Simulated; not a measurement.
# (Mg,Zn)O: Mg3ZnO4

A 32-atom cell of (Mg,Zn)O started in the rock salt structure, site fractions Mg 0.750, Zn 0.250, short-range order -0.06 in the first shell of the mixed sites (0 is random, a negative value favours unlike neighbours), space group Fmm2 at the end, an ordered arrangement that its symmetry holds.

The mixing enthalpy is taken against the end members in the rock salt type (which need not be the stable form of ZnO), relaxed in the same cell and mesh.

Method: PBE (plane waves to 420 eV, PAW). No spin–orbit coupling; PBE gaps are too small against experiment. Its k-point mesh 3×3×3, Fermi–Dirac width 0.01 eV.

volume per atom: 9.76 Å³
Mg–O bonds: 2.130 Å on average, from 2.110 to 2.139 (72)
O–Zn bonds: 2.158 Å on average, from 2.137 to 2.168 (24)
mixing enthalpy per site of the mixed sublattice: -7 meV
departure of the mean lattice parameter from Vegard's line: under 0.15 %, inside the noise of the relaxations
PBE gap over the mesh and listed points off it: 2.90 eV

```
CELL_PARAMETERS angstrom
     -4.27336     4.27387     4.27387
      4.27336    -4.27404     4.27404
      4.27336     4.27404    -4.27404
ATOMIC_POSITIONS crystal
  Mg 0.99942 0.24971 0.74971
  Mg 0.99976 0.49984 0.49984
  Mg 0.99942 0.74971 0.24971
  Mg 0.25016 0.00006 0.75010
  Mg 0.99976 0.99992 0.99992
  Mg 0.25042 0.25027 0.50015
  Mg 0.25042 0.50015 0.25027
  Mg 0.50029 0.74990 0.74990
  Mg 0.25016 0.75010 0.00006
  Zn 0.49863 0.99932 0.49932
  Mg 0.50029 0.25039 0.25039
  Zn 0.75121 0.50058 0.75063
  Zn 0.49863 0.49932 0.99932
  Zn 0.75121 0.75063 0.50058
  Mg 0.74990 0.99981 0.25009
  Mg 0.74990 0.25009 0.99981
  O  0.49724 0.75003 0.24721
  O  0.50006 0.00003 0.00003
  O  0.49724 0.24721 0.75003
  O  0.75294 0.49705 0.25001
  O  0.49439 0.49719 0.49719
  O  0.75294 0.75588 0.00293
  O  0.75294 0.00293 0.75588
  O  0.00008 0.25004 0.25004
  O  0.75294 0.25001 0.49705
  O  0.00330 0.50012 0.00319
  O  0.00618 0.75309 0.75309
  O  0.24672 0.99992 0.24674
  O  0.00330 0.00319 0.50012
  O  0.24672 0.24674 0.99992
  O  0.24672 0.49998 0.74680
  O  0.24672 0.74680 0.49998
```
